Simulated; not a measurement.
Starting structure for SiH3 on the 1x1 (110) surface of 3C silicon carbide (cut with top plane C + Si), one in a 2x2 cell, started at the site 'top C'.

Host crystal: 3C silicon carbide, with a band gap (PBE, scalar-relativistic without spin-orbit coupling).

```xyz
52
Lattice="6.1943 0.0000 0.0000 0.0000 8.7600 0.0000 0.0000 0.0000 27.0000" Properties=species:S:1:pos:R:3 pbc="T T T"
C      0.0000     3.2273     9.6400
C      0.0000     7.6073     9.6400
C      3.0971     3.2273     9.6400
C      3.0971     7.6073     9.6400
Si     1.5486     2.3762     9.8826
Si     1.5486     6.7562     9.8826
Si     4.6457     2.3762     9.8826
Si     4.6457     6.7562     9.8826
C      1.5486     1.0384    11.1621
C      1.5486     5.4184    11.1621
C      4.6457     1.0384    11.1621
C      4.6457     5.4184    11.1621
Si     0.0000    -0.0299    11.1216
Si     0.0000     4.3501    11.1216
Si     3.0971    -0.0299    11.1216
Si     3.0971     4.3501    11.1216
C      0.0000     3.2647    12.7216
C      0.0000     7.6447    12.7216
C      3.0971     3.2647    12.7216
C      3.0971     7.6447    12.7216
Si     1.5486     2.1693    12.7410
Si     1.5486     6.5493    12.7410
Si     4.6457     2.1693    12.7410
Si     4.6457     6.5493    12.7410
C      1.5486     1.0745    14.2783
C      1.5486     5.4545    14.2783
C      4.6457     1.0745    14.2783
C      4.6457     5.4545    14.2783
Si     0.0000    -0.0209    14.2591
Si     0.0000     4.3591    14.2591
Si     3.0971    -0.0209    14.2591
Si     3.0971     4.3591    14.2591
C      0.0000     3.2281    15.8378
C      0.0000     7.6081    15.8378
C      3.0971     3.2281    15.8378
C      3.0971     7.6081    15.8378
Si     1.5486     2.1597    15.8784
Si     1.5486     6.5397    15.8784
Si     4.6457     2.1597    15.8784
Si     4.6457     6.5397    15.8784
C      1.5486     1.0368    17.3600
C      1.5486     5.4168    17.3600
C      4.6457     1.0368    17.3600
C      4.6457     5.4168    17.3600
Si     0.0000     0.1858    17.1174
Si     0.0000     4.5658    17.1174
Si     3.0971     0.1858    17.1174
Si     3.0971     4.5658    17.1174
Si     1.5486     1.0368    19.2600
H      2.9486     1.0368    19.7600
H      0.8486     2.2493    19.7600
H      0.8486    -0.1756    19.7600
```

Computed with PBE (plane waves to 420 eV, PAW).

Model: 52-atom slab, 7.7 Å thick at the start under the adsorbate (thin: gaps and levels are the slab's own), 3x3x1 mesh, Fermi-Dirac 0.01 eV, dipole correction, 24 atoms held, the rest relaxed; no symmetry held; spin-polarised, no spin-orbit, no U, no dispersion correction. Held atoms (counted from 1): 1, 2, 3, 4, 5, 6, 7, 8, 9, 10, 11, 12, 13, 14, 15, 16, 17, 18, 19, 20, 21, 22, 23, 24.

Problem. Which atoms move most when this structure relaxes, how far, and what energy is gained?

Solution. the energy falls by 0.86 eV. The run ends with a moment of 0.0 μB a cell, a value that depends on the mesh. At the end it is bonded to C. In PBE it is, or lies within 0.03 eV of, the lowest of the starts that converged. Moves over a fifth of the largest (Å, atoms counted from 1):

```
atom     Δx    Δy     Δz
----  -----  ----  -----
H50   -0.23  2.01  -0.81
H52    0.54  1.59   0.45
H51   -0.52  0.87  -0.94
Si49  -0.05  1.11  -0.34
```

Path of the relaxation:

```tsv
step	E − E_final (eV)
1	0.862
4	0.280
6	0.165
9	0.053
12	0.011
15	0.001
17	0.000
20	0.000
```
